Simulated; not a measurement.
## W: response to strain

Take W in the bcc (W type) structure (space group Im-3m, No. 229; relaxed with 0.1 eV smearing) as the base.

```xyz
1
Lattice="-1.5919 1.5919 1.5919 1.5919 -1.5919 1.5919 1.5919 1.5919 -1.5919" Properties=species:S:1:pos:R:3 pbc="T T T"
W      0.0000     0.0000     0.0000
```

Cartesian axes are those of the cell as printed.

Strains are applied to the cell and any free atomic positions relax; under biaxial strain the out-of-plane vector relaxes too.

All numbers come from PBE (PAW, spin-orbit coupling left out).

Candidates:
(a) uniaxial strain ε_zz = +5.02 %
(b) uniaxial strain ε_yy = +2.84 %
(c) biaxial strain −3.08 %, plane normal [001], relaxed out of plane
(d) strain tensor (xx, yy, zz, yz, xz, xy) = (+1.04, −0.25, −1.16, −0.41, +0.95, −0.52) %

Notes on the quantities. energy relative to the base: free energy F.

**Question.** Order them by energy relative to the base, lowest first.

**Answer.** (d) strain tensor (xx, yy, zz, yz, xz, xy) = (+1.04, −0.25, −1.16, −0.41, +0.95, −0.52) % (+7.8 meV/atom), (b) uniaxial strain ε_yy = +2.84 % (+19 meV/atom), (c) biaxial strain −3.08 %, plane normal [001], relaxed out of plane (+55 meV/atom), (a) uniaxial strain ε_zz = +5.02 % (+58 meV/atom)

Whether these cells are dynamically stable was not tested. The final runs are not spin-polarised.
